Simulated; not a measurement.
The reference is V in the bcc (W type) structure (space group Im-3m, No. 229; a = 2.997 Å). Axes: x, y, z lie along the cube axes.

The values are results of PBE, no spin-orbit coupling, earlier PAW set, not measurements.

One thing is altered: a free-standing slab of 5 layers (5 atoms, 1 a layer) is cut normal to [110], with 15 Å of vacuum and the in-plane cell held at bulk.

Problem. What does the calculation give for the change of the spacing d12 from its bulk value of 2.119 Å after the change?

Solution. The change of the spacing d12 from its bulk value of 2.119 Å is -5.8 %.

Problem. What happens to the excess energy per area of both faces?

Solution. The excess energy per area of both faces (slab less bulk energy over the cell's area: twice a surface energy) is 4.8 J/m² (uncertain by up to 0.1 J/m²).

The excess energy carries the mismatch between the slab's and the bulk's meshes. Whether these cells are dynamically stable was not tested. Starting moments died away, wholly or in part, for the base; another magnetic solution may exist. All final runs are without spin polarisation.
